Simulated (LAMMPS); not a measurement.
Pressure dependence of SiC (zinc blende) at 1740 K, from the crystal.

Level of theory: classical MD, pair style tersoff, file SiCGe.tersoff (SiCGe.tersoff-Si(D)-C); code LAMMPS.

```json
[
 {"P (GPa)": "0", "state": "crystal; no diffusion seen in 30 ps", "volume": "10.8697 ± 0.0008 Å³/atom", "coordination number of C by Si": "4.00 (counted to 2.70 Å)"},
 {"P (GPa)": "2", "state": "crystal; no diffusion seen in 30 ps", "volume": "10.7974 ± 0.0008 Å³/atom", "coordination number of C by Si": "4.00 (counted to 2.74 Å)"},
 {"P (GPa)": "5", "state": "crystal; no diffusion seen in 30 ps", "volume": "10.698 ± 0.001 Å³/atom", "coordination number of C by Si": "4.00 (counted to 2.74 Å)"}
]
```

Caution: a run this short can hold a crystal over, or a liquid under, the potential's own melting point, which these runs don't give.

Estimate the isothermal bulk modulus at zero pressure. A parabola P(ln V) through the three points gives −dP/d ln V = 290 GPa at zero pressure.

States go by the mean squared displacement: a species diffuses where it passes 1.5 Å², still rises and gives D over 1e-6 cm²/s; a crystal has left its structure where atoms lie 0.35 Å off their sites on average or a cubic box changes its shape by 3 %, or the axial ratios of another lie 8 % off the starting cell's, which the potential's own relaxation can also do.

The ± values are statistical; the model's systematic error is not in them.
